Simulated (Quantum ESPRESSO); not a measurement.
## Quantum ESPRESSO run on SiO2 (Im-3m, 18 atoms in the cell): self-consistent single point

Method: LDA (PZ), GBRV 1.5 ultrasoft (LDA) pseudopotentials (plane waves; Quantum ESPRESSO).

Input:

```fortran
&CONTROL
  calculation = 'scf'
  prefix = 'SiO2'
  outdir = './tmp'
  pseudo_dir = './'
  tprnfor = .true.
  tstress = .true.
/
&SYSTEM
  ibrav = 0
  nat = 18
  ntyp = 2
  ecutwfc = 40
  ecutrho = 200
  occupations = 'smearing'
  smearing = 'fd'
  degauss = 0.0036749
/
&ELECTRONS
  conv_thr = 1.0d-10
  mixing_beta = 0.3
/
ATOMIC_SPECIES
Si    28.0850  si_lda_v1.uspp.F.UPF
O     15.9990  o_lda_v1.2.uspp.F.UPF
CELL_PARAMETERS {angstrom}
  -4.444590000     4.444590000     4.444590000
   4.444590000    -4.444590000     4.444590000
   4.444590000     4.444590000    -4.444590000
ATOMIC_POSITIONS {angstrom}
Si    2.222295000    4.444590000    0.000000000
Si    2.222295000    0.000000000    4.444590000
Si    4.444590000    2.222295000    0.000000000
Si    0.000000000    2.222295000    4.444590000
Si    0.000000000    4.444590000    2.222295000
Si    4.444590000    0.000000000    2.222295000
O     1.310976266    4.444590000   -1.310976266
O    -1.310976266    4.444590000    1.310976266
O     4.444590000    1.310976266   -1.310976266
O     4.444590000   -1.310976266    1.310976266
O     3.133613734    0.000000000    3.133613734
O     1.310976266    4.444590000    1.310976266
O     0.000000000    3.133613734    3.133613734
O     4.444590000    1.310976266    1.310976266
O    -1.310976266    1.310976266    4.444590000
O     1.310976266   -1.310976266    4.444590000
O     3.133613734    3.133613734    0.000000000
O     1.310976266    1.310976266    4.444590000
K_POINTS {automatic}
2 2 2  0 0 0
```

Log, with long lists cut:

```
     Message from routine setup:
     using ibrav=0 with symmetry is DISCOURAGED, use correct ibrav instead
     G-vector sticks info
     --------------------
     sticks:   dense  smooth     PW     G-vecs:    dense   smooth      PW
     Sum        3169    2543    773               113181    80893   13571

     bravais-lattice index     =            0
     lattice parameter (alat)  =      14.5476  a.u.
     unit-cell volume          =    2370.0183 (a.u.)^3
     number of atoms/cell      =           18
     number of atomic types    =            2
     number of electrons       =        96.00
     number of Kohn-Sham states=           58
     kinetic-energy cutoff     =      40.0000  Ry
     charge density cutoff     =     200.0000  Ry
     scf convergence threshold =      1.0E-10
     mixing beta               =       0.3000
     number of iterations used =            8  plain     mixing
     Exchange-correlation= SLA  PZ   NOGX NOGC
                           (   1   1   0   0   0   0   0)

     crystal axes: (cart. coord. in units of alat)
               a(1) = (  -0.577350   0.577350   0.577350 )
               a(2) = (   0.577350  -0.577350   0.577350 )
               a(3) = (   0.577350   0.577350  -0.577350 )

     reciprocal axes: (cart. coord. in units 2 pi/alat)
               b(1) = (  0.000000  0.866025  0.866025 )
               b(2) = (  0.866025  0.000000  0.866025 )
               b(3) = (  0.866025  0.866025  0.000000 )

     ./si_lda_v1.uspp.F.UPF
     Pseudo is Ultrasoft + core correction, Zval =  4.0
     Using radial grid of  899 points,  6 beta functions with:
     Q(r) pseudized with  8 coefficients,  rinner =    0.900   0.900   0.900
                                                       0.900   0.900

     ./o_lda_v1.2.uspp.F.UPF
     Pseudo is Ultrasoft + core correction, Zval =  6.0
     Using radial grid of  737 points,  5 beta functions with:
   [... lines left out ...]
        11        O      tau(  11) = (   0.4070550   0.0000000   0.4070550  )
        12        O      tau(  12) = (   0.1702952   0.5773503   0.1702952  )
        13        O      tau(  13) = (   0.0000000   0.4070550   0.4070550  )
        14        O      tau(  14) = (   0.5773503   0.1702952   0.1702952  )
        15        O      tau(  15) = (  -0.1702952   0.1702952   0.5773503  )
        16        O      tau(  16) = (   0.1702952  -0.1702952   0.5773503  )
        17        O      tau(  17) = (   0.4070550   0.4070550   0.0000000  )
        18        O      tau(  18) = (   0.1702952   0.1702952   0.5773503  )

     number of k points=     3  Fermi-Dirac smearing, width (Ry)=  0.0037
                       cart. coord. in units 2pi/alat
        k(    1) = (   0.0000000   0.0000000   0.0000000), wk =   0.2500000
        k(    2) = (  -0.4330127  -0.4330127   0.0000000), wk =   1.5000000
        k(    3) = (  -0.8660254  -0.8660254  -0.8660254), wk =   0.2500000

     Dense  grid:   113181 G-vectors     FFT dimensions: (  72,  72,  72)

     Smooth grid:    80893 G-vectors     FFT dimensions: (  60,  60,  60)

     Initial potential from superposition of free atoms

     starting charge      95.9964, renormalised to      96.0000
     Self-consistent Calculation

     iteration #  1     ecut=    40.00 Ry     beta= 0.30
     Davidson diagonalization with overlap
     ethr =  1.00E-02,  avg # of iterations =  3.7

     negative rho (up, down):  2.630E-08 0.000E+00

     total energy              =    -446.68177748 Ry
     estimated scf accuracy    <       5.05025691 Ry

     iteration #  2     ecut=    40.00 Ry     beta= 0.30
     Davidson diagonalization with overlap
     ethr =  5.26E-03,  avg # of iterations =  2.0

     negative rho (up, down):  2.790E-08 0.000E+00

     total energy              =    -447.15649813 Ry
     estimated scf accuracy    <       0.40594735 Ry

     iteration #  3     ecut=    40.00 Ry     beta= 0.30
     Davidson diagonalization with overlap
     ethr =  4.23E-04,  avg # of iterations =  4.7

     negative rho (up, down):  3.564E-05 0.000E+00

     total energy              =    -447.22517920 Ry
     estimated scf accuracy    <       0.06742504 Ry

   [... 8 blocks of this kind left out ...]

     iteration # 12     ecut=    40.00 Ry     beta= 0.30
     Davidson diagonalization with overlap
     ethr =  1.99E-12,  avg # of iterations =  3.3

     negative rho (up, down):  8.145E-05 0.000E+00

     total energy              =    -447.23133096 Ry
     estimated scf accuracy    <          2.4E-09 Ry

     iteration # 13     ecut=    40.00 Ry     beta= 0.30
     Davidson diagonalization with overlap
     ethr =  1.99E-12,  avg # of iterations =  2.0

     negative rho (up, down):  8.208E-05 0.000E+00
     End of self-consistent calculation

          k = 0.0000 0.0000 0.0000 ( 10005 PWs)   bands (ev):

   -20.4874 -19.5392 -19.5392 -19.5392 -19.0723 -19.0723 -18.3190 -18.3190
   -18.3190 -18.3151 -18.3151 -18.3151  -9.9505  -9.9505  -8.9973  -8.9973
    -8.9973  -6.9928  -6.9928  -6.9928  -6.9262  -6.9262  -6.9262  -5.9340
    -4.6957  -4.6957  -4.2184  -4.0601  -4.0601  -4.0601  -3.3460  -3.3460
    -3.3460  -3.2724  -3.2724  -2.8548  -2.8548  -2.8548  -2.8536  -2.8536
    -2.8536  -2.0932  -2.0932  -2.0932  -1.6508  -1.6508  -1.6508  -1.1698
     4.3783   7.5131   7.5131   7.5131   7.5240   7.5240   7.5240   7.6868
     8.0375   8.0375

          k =-0.4330-0.4330 0.0000 ( 10116 PWs)   bands (ev):

   -20.2441 -20.0568 -19.5798 -19.5437 -18.9939 -18.7444 -18.3561 -18.3440
   -18.3217 -18.3125 -18.3125 -18.3075 -10.5103 -10.0492  -9.0722  -8.9097
    -7.9546  -7.3900  -7.1017  -7.0376  -6.8279  -6.7997  -6.4538  -6.3516
    -4.7305  -4.5575  -4.3533  -4.1224  -3.9985  -3.8753  -3.6828  -3.3000
    -3.2659  -3.2436  -3.2005  -3.0418  -3.0134  -2.9339  -2.8935  -2.8028
    -2.6696  -2.2498  -2.1864  -1.9672  -1.6947  -1.6020  -1.5734  -1.3007
     5.5432   5.7382   7.2721   7.3110   7.4913   7.6648   7.9683   8.2148
     8.2153   8.3616

          k =-0.8660-0.8660-0.8660 ( 10192 PWs)   bands (ev):

   -20.0770 -20.0770 -19.5484 -19.5484 -19.5484 -18.4023 -18.3138 -18.3138
   -18.3138 -18.3061 -18.3061 -18.3061 -11.2369  -9.1538  -9.1538  -9.1538
    -7.4094  -7.4094  -6.9860  -6.9860  -6.9860  -6.6215  -6.6215  -6.6215
    -4.9327  -4.3035  -4.3035  -3.9317  -3.8854  -3.8854  -3.8854  -3.2587
    -3.2587  -3.2587  -3.1753  -3.1753  -3.1753  -3.0065  -3.0065  -3.0065
    -2.4455  -2.4455  -2.4455  -1.9330  -1.9330  -1.2952  -1.2952  -1.2952
     6.3612   6.3612   6.4141   6.8628   6.8628   6.8628   8.1877   8.1877
     8.1877   9.1095

     the Fermi energy is     1.9603 ev

!    total energy              =    -447.23133098 Ry
     estimated scf accuracy    <          1.0E-11 Ry
     smearing contrib. (-TS)   =       0.00000000 Ry
     internal energy E=F+TS    =    -447.23133098 Ry

   [... lines left out ...]
     atom    7 type  2   force =     0.00274819    0.00000000   -0.00274819
     atom    8 type  2   force =    -0.00274819    0.00000000    0.00274819
     atom    9 type  2   force =     0.00000000    0.00274819   -0.00274819
     atom   10 type  2   force =    -0.00000000   -0.00274819    0.00274819
     atom   11 type  2   force =    -0.00274819   -0.00000000   -0.00274819
     atom   12 type  2   force =     0.00274819    0.00000000    0.00274819
     atom   13 type  2   force =    -0.00000000   -0.00274819   -0.00274819
     atom   14 type  2   force =     0.00000000    0.00274819    0.00274819
     atom   15 type  2   force =    -0.00274819    0.00274819   -0.00000000
     atom   16 type  2   force =     0.00274819   -0.00274819   -0.00000000
     atom   17 type  2   force =    -0.00274819   -0.00274819   -0.00000000
     atom   18 type  2   force =     0.00274819    0.00274819   -0.00000000

     Total force =     0.013463     Total SCF correction =     0.000002

     negative rho (up, down):  8.208E-05 0.000E+00
          total   stress  (Ry/bohr**3)                   (kbar)     P=       13.62
   0.00009258   0.00000000   0.00000000           13.62        0.00        0.00
   0.00000000   0.00009258   0.00000000            0.00       13.62        0.00
   0.00000000   0.00000000   0.00009258            0.00        0.00       13.62

   JOB DONE.
```

The run converged in 13 iterations.

The starting cell comes from a database of computed structures (which also holds hypothetical and non-ambient phases and stackings), without a prior relaxation at this level. Its lattice was rescaled by a random factor within 2.5 % of one.

Cost on one core of a shared machine: roughly 90 s.
